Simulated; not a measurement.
A bare Ta wire along [110], 9 atoms a period, off equilibrium:

```
CELL_PARAMETERS angstrom
     16.00000     0.00000     0.00000
      0.00000    14.50000     0.00000
      0.00000     0.00000     4.68105
ATOMIC_POSITIONS crystal
  Ta 0.35372 0.38586 0.00000
  Ta 0.35372 0.50000 0.50000
  Ta 0.35372 0.61414 0.00000
  Ta 0.50000 0.38586 0.50000
  Ta 0.50000 0.50000 0.00000
  Ta 0.50000 0.61414 0.50000
  Ta 0.64628 0.38586 0.00000
  Ta 0.64628 0.50000 0.50000
  Ta 0.64628 0.61414 0.00000
```

The numbers are results of PBE (plane waves to 420 eV, PAW), not measurements. Mesh 1×1×14. No spin polarisation, so a magnetic state wasn't tested. Periodic along z alone, with about 11 Å of vacuum beside it. An idealised model, cut from the bulk lattice. Values not marked SOC lack spin–orbit coupling. Fermi–Dirac width 0.05 eV.

### Question
What forces act on the atoms (eV/Å, in the order given)?

### Answer
```
atom      Fx      Fy     Fz
----  ------  ------  -----
Ta1    1.471   2.769  0.000
Ta2    1.213   0.000  0.000
Ta3    1.471  -2.769  0.000
Ta4    0.000   1.902  0.000
Ta5    0.000   0.000  0.000
Ta6    0.000  -1.902  0.000
Ta7   -1.471   2.769  0.000
Ta8   -1.213   0.000  0.000
Ta9   -1.471  -2.769  0.000
```
